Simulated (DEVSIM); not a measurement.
Structure: Pt/ZrO2/p-Si capacitor, at 300 K.

| layer (left to right) | material | thickness (nm) | Na (cm⁻³) |
|---|---|---|---|
| 1 | ZrO2 | 3.20 | - |
| 2 | Si | 1100 | 2.7e17 |

Metal gate on the left, work function 5.6 eV. Fixed charge at the semiconductor interface -1.8e10 cm⁻² (in units of +e); no interface traps.

Constants are typed, rounded textbook-type inputs, not results; the design itself was drawn at random and stands for no fabricated device. Values at 300 K.

```tsv
parameter	ZrO2	Si
gap (eV)	5.7	1.124
affinity (eV)	2.6	4.05
permittivity	25	11.7
Nc (cm⁻³)	-	2.86e19
Nv (cm⁻³)	-	3.1e19
```

Simulated with DEVSIM: 1D Poisson equation in equilibrium, Boltzmann statistics, complete ionisation; no quantum confinement or tunnelling. Metal contacts follow the ideal Schottky-Mott rule: no Fermi-level pinning, no interface dipoles.

The substrate doping was swept, all else fixed.

```json
[
 {"substrate doping (cm^-3)": "1.4e16", "threshold voltage (band bending 2φF) (V)": "1.36", "minimum of the low-frequency capacitance (μF/cm²)": "0.0461", "flat-band voltage (V)": "0.63"},
 {"substrate doping (cm^-3)": "2.7e16", "threshold voltage (band bending 2φF) (V)": "1.38", "minimum of the low-frequency capacitance (μF/cm²)": "0.0605", "flat-band voltage (V)": "0.61"},
 {"substrate doping (cm^-3)": "5.4e16", "threshold voltage (band bending 2φF) (V)": "1.41", "minimum of the low-frequency capacitance (μF/cm²)": "0.0824", "flat-band voltage (V)": "0.59"},
 {"substrate doping (cm^-3)": "1.4e17", "threshold voltage (band bending 2φF) (V)": "1.44", "minimum of the low-frequency capacitance (μF/cm²)": "0.129", "flat-band voltage (V)": "0.57"},
 {"substrate doping (cm^-3)": "2.7e17", "threshold voltage (band bending 2φF) (V)": "1.47", "minimum of the low-frequency capacitance (μF/cm²)": "0.176", "flat-band voltage (V)": "0.55"},
 {"substrate doping (cm^-3)": "5.4e17", "threshold voltage (band bending 2φF) (V)": "1.51", "minimum of the low-frequency capacitance (μF/cm²)": "0.235", "flat-band voltage (V)": "0.53"}
]
```

From the first row to the last the threshold voltage (band bending 2φF) goes from 1.36 to 1.51. From the first row to the last the minimum of the low-frequency capacitance goes from 0.0461 to 0.235.
